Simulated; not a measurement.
**Worked example: self-consistent single point of ScTc3 (Fm-3m, 4 atoms in the cell) in the unnamed code**

Method: PBEsol, PAW files (plane waves; the unnamed code).

Input:

Unnamed-code input:
```yaml
crystal:
  lattice:
    - [0.000000, 3.123985, 3.123985]
    - [3.123985, 0.000000, 3.123985]
    - [3.123985, 3.123985, 0.000000]
  atoms:
    - { symbol: Sc, position: [0.000000, 0.000000, 0.000000] }
    - { symbol: Tc, position: [0.250000, 0.250000, 0.250000] }
    - { symbol: Tc, position: [0.750000, 0.750000, 0.750000] }
    - { symbol: Tc, position: [0.500000, 0.500000, 0.500000] }
kpoints:
  mp_grid: { grid: [7, 7, 7] }
hamiltonian:
  xc: pbesol
  pseudopotentials: { paw: { folder: ./paw }, kind: paw }
scf:
  occupations: { method: gaussian, width: 0.1 eV }
output:
  forces: true
  eigenvalues: true
  stress: true
```

Output, abridged:

```
WARN basis.ecutwfc = 500 eV, the default
WARN dft: RAYON_NUM_THREADS=1 ignored (pool sized by the plan → 1); use --threads N
Pseudopotentials: kind: paw
Pseudopotential: Sc, paw, valence charge 11
Pseudopotential: Tc, paw, valence charge 15
Crystal: 4 atoms, lattice volume = 60.976 Å³
Basis set: ecut = 500 eV, 1471 PW (Γ), exchange–correlation on 72×72×72 points (8 copies of the dense FFT grid, shifted against one another)
Bands: 34, of which v1, the nominal top of the filled ones, is band 28 counted from 1 (27 counted from 0)
Symmetry: 48 space group operations
Space group: Fm-3m (ITA 225), of the structure as read, at distance tolerance 3.9e-5 Å
k-points: 20 of 343
PAW frozen core: Sc, regenerated for the run's functional, and the local potential with it
PAW frozen core: Tc, regenerated for the run's functional, and the local potential with it
Initial density: superposition of atomic densities (chi_scale 0.1, normalization cell, long waves kept (reshape's long-wave potential 0.00 eV rms))
Initial wavefunctions: pseudopotential atomic-orbital guess
Eigensolver: davidson
Functional: x = pbesol(κ = 0.804, μ = 0.12345679012345678), c = pbesol(β = 0.046)
SCF iter   1: F=—  HF=-18126.315207 eV  |F-HF|=—  |Δ(HF+E_count)|=         —  Δρ=9.71e-2  dr2=8.54e0  ethr=3.10e-3  ⟨swp⟩=3.5  Hψ=2139  notcnv=0
all-band conjugate gradients solve this SCF's bands
preconditioner: auto → none
SCF iter   2: F=—  HF=-18124.844006 eV  |F-HF|=—  |Δ(HF+E_count)|=    1.47e0  Δρ=2.34e-2  dr2=2.06e-1  ethr=3.10e-3  ⟨swp⟩=2.1  Hψ=1415  notcnv=0  defer=24
SCF iter   3: F=—  HF=-18124.811956 eV  |F-HF|=—  |Δ(HF+E_count)|=   3.20e-2  Δρ=8.62e-3  dr2=1.86e-2  ethr=3.69e-4  ⟨swp⟩=1.8  Hψ=725  notcnv=0  defer=24
SCF iter   4: F=—  HF=-18124.809046 eV  |F-HF|=—  |Δ(HF+E_count)|=   2.91e-3  Δρ=1.24e-3  dr2=7.50e-4  ethr=3.31e-5  ⟨swp⟩=1.2  Hψ=703  notcnv=0  defer=24
SCF iter   5: F=—  HF=-18124.808986 eV  |F-HF|=—  |Δ(HF+E_count)|=   6.02e-5  Δρ=2.40e-4  dr2=1.36e-5  ethr=1.34e-6  ⟨swp⟩=2.0  Hψ=849  notcnv=0  defer=24
SCF iter   6: F=—  HF=-18124.808988 eV  |F-HF|=—  |Δ(HF+E_count)|=   2.38e-6  Δρ=5.26e-5  dr2=8.16e-7  ethr=2.43e-8  ⟨swp⟩=2.0  Hψ=1116  notcnv=0  defer=24
SCF iter   7: F=-18124.808988 eV  HF=-18124.808988 eV  |F-HF|=4.30e-8  |Δ(HF+E_count)|=   2.75e-8  Δρ=1.28e-5  dr2=6.75e-8  ethr=1.79e-10  ⟨swp⟩=8.8  Hψ=2706  notcnv=0
SCF 1 converged in 7 iterations: F = -18124.808988 eV  dr2 = 6.75e-8
SCF converged after 7 iterations
Free energy (F): -18124.808988 eV
Harris-Foulkes:  -18124.808988 eV  (|F-HF|=4.30e-8)
Internal energy: -18124.798518 eV  (E = F + TS)
E sigma→0 (E₀):  -18124.803753 eV
Entropy (-TS):   -0.010470 eV (-2.618 meV/atom)
Fermi energy:    19.664027 eV
--- Per-component energies (eV) ---
  E_band       = -327.559481
  E_kinetic    = 2078.794432
  E_local      = -4433.655060  (includes V_loc(G=0)·N_el)
  E_nonlocal   = 1008.419631
  E_hartree    = 1272.170024
  E_xc         = -799.024101
  E_vxc        = -987.584396  (∫ρ·V_xc dr)
  E_paw        = -10625.676347  (= ΣΔE_a)
  E_vpaw       = -537.872620  (= ΣTr[D̂ρ^β])
  E_aug_tail   = -0.000025  (compensation charges beyond the density's cutoff)
  E_ewald      = -6626.636630
  E_core_change = 0.809559  (= ΣΔE_core)
  E_smearing   = -0.010470  (= −TS)
  E_closure    = 0.000000  (closes the sum)
  Σ components = -18124.808988   (vs F -18124.808988, Δ=0.00e0)
--- Forces (eV/Å), atoms counted from 1 ---
  atom   1  Sc    -0.00000000     0.00000000     0.00000000
   [... zero for the other atoms too ...]
  max |Σ_I F_I| component: 3.24e-17 eV/Å
--- Stress (GPa, compression-positive) ---
       -5.360311      -0.000000       0.000000
       -0.000000      -5.360311      -0.000000
        0.000000       0.000000      -5.360311
  P = ⅓ Tr σ = -5.3603 GPa (-53.603 kbar)
  The stress holds the Pulay correction. Without it, at fixed plane waves, as pw.x and ABINIT print it: P = -5.3770 GPa
--- Band table (eV; the first three rows and the last of 20) ---
  k-point 0: bands = ["-47.7380", "-46.9651", "-46.9403", "-28.4880", "-19.8467", "-19.8467", "-19.8467", "-19.1511", "-19.1511", "-19.1511", "-18.9187", "-18.9187", "-18.9187", "-7.3379", "-7.3379", "-7.3379", "12.6061", "14.5467", "14.5467", [...]
  k-point 1: bands = ["-47.7357", "-46.9655", "-46.9424", "-28.4892", "-19.8552", "-19.8552", "-19.8508", "-19.1386", "-19.1386", "-19.1217", "-18.9425", "-18.9230", "-18.9230", "-7.3402", "-7.3370", "-7.3370", "12.9265", "14.7533", "14.7533", [...]
  k-point 2: bands = ["-47.7304", "-46.9653", "-46.9480", "-28.4918", "-19.8733", "-19.8733", "-19.8522", "-19.1100", "-19.1100", "-19.0534", "-19.0061", "-18.9337", "-18.9337", "-7.3442", "-7.3349", "-7.3349", "13.7866", "15.3186", "15.3186", [...]
  k-point 19: bands = ["-47.7218", "-46.9623", "-46.9601", "-28.4959", "-19.9350", "-19.8787", "-19.8415", "-19.1775", "-19.0033", "-18.9948", "-18.9775", "-18.9750", "-18.9570", "-7.3427", "-7.3355", "-7.3241", "14.9691", "15.2653", "15.3909", [...]
```

The run converged in 7 iterations.

The starting cell comes from a database of computed structures (which also holds hypothetical and non-ambient phases and stackings), without a prior relaxation at this level. Spin polarisation is off. With a pressure of about -5 GPa the cell is away from its equilibrium volume at this level. The unnamed code's pressure includes its estimate of the finite-basis (Pulay) stress.
